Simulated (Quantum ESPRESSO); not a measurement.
A self-consistent single point of MgNi₂S₄ (Cm, 7 atoms in the cell) with Quantum ESPRESSO

Method of the run: PBEsol, GBRV 1.5 ultrasoft (PBESOL) pseudopotentials (plane waves; Quantum ESPRESSO).

Input:

```fortran
&control
 calculation = 'scf'
 prefix = 'pwscf'
 outdir = './out'
 pseudo_dir = './'
 verbosity = 'high'
 tprnfor = .true.
 tstress = .true.
/
&system
 ibrav = 0
 nat = 7
 ntyp = 3
 ecutwfc = 50
 ecutrho = 400
 occupations = 'smearing'
 smearing = 'gauss'
 degauss = 0.0073499
/
&electrons
 conv_thr = 1.0d-10
/
ATOMIC_SPECIES
Mg    24.3050  mg_pbesol_v1.4.uspp.F.UPF
Ni    58.6934  ni_pbesol_v1.4.uspp.F.UPF
S     32.0600  s_pbesol_v1.4.uspp.F.UPF
ATOMIC_POSITIONS crystal
Mg    0.9994500000    0.9994500000    0.0000000000
Ni    0.3322400000    0.3322400000    0.2825200000
Ni    0.6693500000    0.6693500000    0.7173900000
S     0.6669400000    0.6669400000    0.1416700000
S     0.6657900000    0.6657900000    0.3833100000
S     0.3349900000    0.3349900000    0.6165600000
S     0.3312400000    0.3312400000    0.8585500000
K_POINTS automatic
6 6 2  0 0 0
CELL_PARAMETERS bohr
   5.5309165620    -3.1859705317     0.0000000000
   5.5309165620     3.1859705317     0.0000000000
  -0.0476947977     0.0000000000    21.5344401936
```

The program printed (abridged):

```
     Message from routine setup:
     using ibrav=0 with symmetry is DISCOURAGED, use correct ibrav instead
     G-vector sticks info
     --------------------
     sticks:   dense  smooth     PW     G-vecs:    dense   smooth      PW
     Sum        1131     559    169               102603    36309    6295

     bravais-lattice index     =            0
     lattice parameter (alat)  =       6.3829  a.u.
     unit-cell volume          =     758.9313 (a.u.)^3
     number of atoms/cell      =            7
     number of atomic types    =            3
     number of electrons       =        70.00
     number of Kohn-Sham states=           42
     kinetic-energy cutoff     =      50.0000  Ry
     charge density cutoff     =     400.0000  Ry
     scf convergence threshold =      1.0E-10
     mixing beta               =       0.7000
     number of iterations used =            8  plain     mixing
     Exchange-correlation= SLA  PW   PSX  PSC
                           (   1   4  10   8   0   0   0)

     crystal axes: (cart. coord. in units of alat)
               a(1) = (   0.866521  -0.499141   0.000000 )
               a(2) = (   0.866521   0.499141   0.000000 )
               a(3) = (  -0.007472   0.000000   3.373769 )

     reciprocal axes: (cart. coord. in units 2 pi/alat)
               b(1) = (  0.577020 -1.001720  0.001278 )
               b(2) = (  0.577020  1.001720  0.001278 )
               b(3) = ( -0.000000  0.000000  0.296404 )

     ./mg_pbesol_v1.4.uspp.F.UPF
     Pseudo is Ultrasoft, Zval = 10.0
     Using radial grid of  821 points,  7 beta functions with:
     Q(r) pseudized with  8 coefficients,  rinner =    1.200   1.200   1.200
                                                       1.200   1.200

     ./ni_pbesol_v1.4.uspp.F.UPF
     Pseudo is Ultrasoft + core correction, Zval = 18.0
     Using radial grid of  865 points,  6 beta functions with:
   [... lines left out ...]

   Crystallographic axes

     site n.     atom                  positions (cryst. coord.)
         1        Mg     tau(   1) = (  0.9994500  0.9994500  0.0000000  )
         2        Ni     tau(   2) = (  0.3322400  0.3322400  0.2825200  )
         3        Ni     tau(   3) = (  0.6693500  0.6693500  0.7173900  )
         4        S      tau(   4) = (  0.6669400  0.6669400  0.1416700  )
         5        S      tau(   5) = (  0.6657900  0.6657900  0.3833100  )
         6        S      tau(   6) = (  0.3349900  0.3349900  0.6165600  )
         7        S      tau(   7) = (  0.3312400  0.3312400  0.8585500  )

     number of k points=    26  Gaussian smearing, width (Ry)=  0.0073
                       cart. coord. in units 2pi/alat
        k(    1) = (   0.0000000   0.0000000   0.0000000), wk =   0.0277778
        k(    2) = (   0.0000000   0.0000000  -0.1482022), wk =   0.0277778
        k(    3) = (   0.0961701   0.1669534   0.0002130), wk =   0.1111111
   [... 23 lines left out ...]

     Dense  grid:   102603 G-vectors     FFT dimensions: (  45,  45, 144)

     Smooth grid:    36309 G-vectors     FFT dimensions: (  30,  30, 100)

     Initial potential from superposition of free atoms

     starting charge      65.6996, renormalised to      70.0000
     Self-consistent Calculation

     iteration #  1     ecut=    50.00 Ry     beta= 0.70
     Davidson diagonalization with overlap

---- Real-time Memory Report at c_bands before calling an iterative solver
           413 MiB given to the printing process from OS
           153 MiB allocation reported by mallinfo(arena+hblkhd)
------------------
     ethr =  1.00E-02,  avg # of iterations =  6.4

     total energy              =    -837.54038645 Ry
     estimated scf accuracy    <      92.10116190 Ry

     iteration #  2     ecut=    50.00 Ry     beta= 0.70
     Davidson diagonalization with overlap

---- Real-time Memory Report at c_bands before calling an iterative solver
           517 MiB given to the printing process from OS
           195 MiB allocation reported by mallinfo(arena+hblkhd)
------------------
     ethr =  1.00E-02,  avg # of iterations =  7.7

     total energy              =    -901.28056949 Ry
     estimated scf accuracy    <     282.17277821 Ry

     iteration #  3     ecut=    50.00 Ry     beta= 0.70
   [... lines left out ...]
------------------
     ethr =  1.00E-02,  avg # of iterations =  6.1

     total energy              =    -909.19877961 Ry
     estimated scf accuracy    <     111.96186219 Ry

   [... 21 blocks of this kind left out ...]

     iteration # 25     ecut=    50.00 Ry     beta= 0.70
     Davidson diagonalization with overlap

---- Real-time Memory Report at c_bands before calling an iterative solver
           571 MiB given to the printing process from OS
           210 MiB allocation reported by mallinfo(arena+hblkhd)
------------------
     ethr =  4.97E-13,  avg # of iterations =  2.5

     total energy              =    -907.49775071 Ry
     estimated scf accuracy    <          1.1E-10 Ry

     iteration # 26     ecut=    50.00 Ry     beta= 0.70
     Davidson diagonalization with overlap

---- Real-time Memory Report at c_bands before calling an iterative solver
           571 MiB given to the printing process from OS
           210 MiB allocation reported by mallinfo(arena+hblkhd)
------------------
     ethr =  1.54E-13,  avg # of iterations =  2.2
     End of self-consistent calculation

          k = 0.0000 0.0000 0.0000 (  4499 PWs)   bands (ev):

   -94.0119 -94.0094 -65.9151 -54.6817 -54.6775 -54.5234 -54.5139 -54.5046
   -54.4918 -32.8860 -32.8847 -32.8694  -5.7665  -5.3151  -4.4793  -3.6749
     2.1423   4.2046   5.4415   5.5542   5.5669   5.6158   5.6276   6.6503
     6.6937   6.6970   6.7479   7.2476   7.9289   9.0214   9.0435   9.2445
     9.2702   9.5556   9.9947  10.0141  10.2521  10.2615  13.1242  13.6133
    15.1500  15.5448

     occupation numbers
     1.0000   1.0000   1.0000   1.0000   1.0000   1.0000   1.0000   1.0000
     1.0000   1.0000   1.0000   1.0000   1.0000   1.0000   1.0000   1.0000
     1.0000   1.0000   1.0000   1.0000   1.0000   1.0000   1.0000   1.0000
     1.0000   1.0000   1.0000   1.0000   1.0000   0.9801   0.9592   0.1357
     0.0717   0.0000   0.0000   0.0000   0.0000   0.0000   0.0000   0.0000
     0.0000   0.0000

          k = 0.0000 0.0000-0.1482 (  4502 PWs)   bands (ev):

   -94.0119 -94.0094 -65.9151 -54.6817 -54.6775 -54.5234 -54.5139 -54.5046
   -54.4918 -32.8860 -32.8847 -32.8694  -5.6393  -5.5436  -4.0588  -4.0178
     2.8247   2.9896   5.5557   5.5687   5.6133   5.6254   6.3680   6.6609
     6.6868   6.7025   6.7388   7.1276   8.0755   8.9479   9.0201   9.0420
     9.2477   9.2712   9.9934  10.0137  10.2533  10.2624  13.5054  13.5679
    14.7830  15.6117

     occupation numbers
     1.0000   1.0000   1.0000   1.0000   1.0000   1.0000   1.0000   1.0000
     1.0000   1.0000   1.0000   1.0000   1.0000   1.0000   1.0000   1.0000
     1.0000   1.0000   1.0000   1.0000   1.0000   1.0000   1.0000   1.0000
     1.0000   1.0000   1.0000   1.0000   1.0000   0.9990   0.9809   0.9611
     0.1259   0.0696   0.0000   0.0000   0.0000   0.0000   0.0000   0.0000
     0.0000   0.0000

   [... 24 blocks of this kind left out ...]

     the Fermi energy is     9.1667 ev

!    total energy              =    -907.49775071 Ry
     estimated scf accuracy    <          1.2E-11 Ry
     smearing contrib. (-TS)   =      -0.00118926 Ry
     internal energy E=F+TS    =    -907.49656145 Ry

     The total energy is F=E-TS. E is the sum of the following terms:
     one-electron contribution =    -725.35780803 Ry
     hartree contribution      =     387.72731918 Ry
     xc contribution           =    -120.44368803 Ry
     ewald contribution        =    -449.42238457 Ry

     convergence has been achieved in  26 iterations

     Forces acting on atoms (cartesian axes, Ry/au):

     atom    1 type  1   force =    -0.00017810    0.00000000    0.00000520
     atom    2 type  2   force =    -0.00056895    0.00000000    0.00213624
     atom    3 type  2   force =     0.00103001    0.00000000   -0.00230868
     atom    4 type  3   force =     0.00040168    0.00000000    0.00521352
     atom    5 type  3   force =     0.00014323    0.00000000   -0.00514808
     atom    6 type  3   force =     0.00030230    0.00000000    0.00553696
     atom    7 type  3   force =    -0.00113017    0.00000000   -0.00543517

     Total force =     0.011258     Total SCF correction =     0.000016

          total   stress  (Ry/bohr**3)                   (kbar)     P=      -36.52
  -0.00026388   0.00000000  -0.00000588          -38.82        0.00       -0.86
  -0.00000000  -0.00025341   0.00000000           -0.00      -37.28        0.00
  -0.00000588   0.00000000  -0.00022757           -0.86        0.00      -33.48

   JOB DONE.
```

The run converged in 26 iterations.

The starting cell comes from a database of computed structures (which also holds hypothetical and non-ambient phases and stackings), without a prior relaxation at this level. Its lattice was rescaled by a random factor within 2.5 % of one. Spin polarisation is off, so a magnetic state, if there is one, cannot be reached. With a pressure of about -4 GPa the cell is away from its equilibrium volume at this level.

Cost on one core of a shared machine: roughly 4 min.
